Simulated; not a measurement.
Given:

Host crystal: hexagonal WC, a metal or without a clear band gap (PBE).

End structure of Cl on the 1x1 (0001) surface of hexagonal WC (cut with top plane W), one in a 2x2 cell, started at the site 'bridge W-W (span 2.9 Å)':

```
CELL_PARAMETERS angstrom
      5.84411     0.00000     0.00000
     -2.92206     5.06115     0.00000
      0.00000     0.00000    28.00000
ATOMIC_POSITIONS crystal
  W  0.00000 0.00000 0.34912
  W  0.00000 0.50000 0.34912
  W  0.50000 0.00000 0.34912
  W  0.50000 0.50000 0.34912
  C  0.33333 0.16667 0.39763
  C  0.33333 0.66667 0.39763
  C  0.83333 0.16667 0.39763
  C  0.83333 0.66667 0.39763
  W  0.00000 0.00000 0.44911
  W  0.00000 0.50000 0.44911
  W  0.50000 0.00000 0.44911
  W  0.50000 0.50000 0.44911
  C  0.33325 0.16663 0.50036
  C  0.33329 0.66664 0.50012
  C  0.83323 0.16657 0.50012
  C  0.83323 0.66666 0.50012
  W  0.99979 0.99990 0.55083
  W  0.99984 0.49992 0.55072
  W  0.49988 0.99990 0.55083
  W  0.49988 0.49998 0.55083
  C  0.33304 0.16652 0.60340
  C  0.33142 0.66571 0.60234
  C  0.83392 0.16824 0.60234
  C  0.83392 0.66568 0.60234
  W  0.98932 0.99466 0.65100
  W  0.99980 0.49990 0.65058
  W  0.50490 0.99468 0.65101
  W  0.50490 0.51022 0.65101
  Cl 0.33293 0.16646 0.71499
```

Slab: 29 atoms, 8.4 Å thick at the start under the adsorbate (thin: gaps and levels are the slab's own); k 6x6x1, smearing 0.1 eV, dipole-corrected; single point; on the structure that PBE left under its start's symmetry; no spin, no spin-orbit, no U, no dispersion correction. At the end it is bonded to 3 W. In PBE it is, or lies within 0.03 eV of, the lowest of the starts that converged; the order may differ at this level.

A negative adsorption energy means that the adsorbate is more stable on the surface than in its reference.

Question: What is the computed work function of the top face (r2SCAN, at the PBE geometry)?

Answer: 4.08 eV

Question: Estimate the change of the step from the bottom to the top vacuum level, against the clean slab that r2SCAN, at the PBE geometry returns for this input.

Answer: -0.97 eV

Question: What adsorption energy against ½ Cl2(g) at the same level does r2SCAN, at the PBE geometry give?

Answer: -3.20 eV

Question: Predict the change of the work function from r2SCAN, at the PBE geometry.

Answer: -0.99 eV
